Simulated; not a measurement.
Base system: ZnO in the wurtzite structure (space group P6_3mc, No. 186; a = 3.230 Å, c = 5.215 Å).

One thing is altered: every O is replaced by S, then cell and atoms are relaxed.

Levels (PAW): PBEsol (420 eV, no spin-orbit coupling); r2SCAN (500 eV, no spin-orbit coupling); HSE06 (420 eV, no spin-orbit coupling).

At the geometry relaxed with PBEsol, these levels gave the following band gaps, in shuffled order: (a) 2.87 eV, (b) 2.15 eV, (c) 3.53 eV.

Match each gap to its level.

(a) r2SCAN; (b) PBEsol; (c) HSE06.

Single points use the geometry relaxed with PBEsol. No phonon test of stability was made.
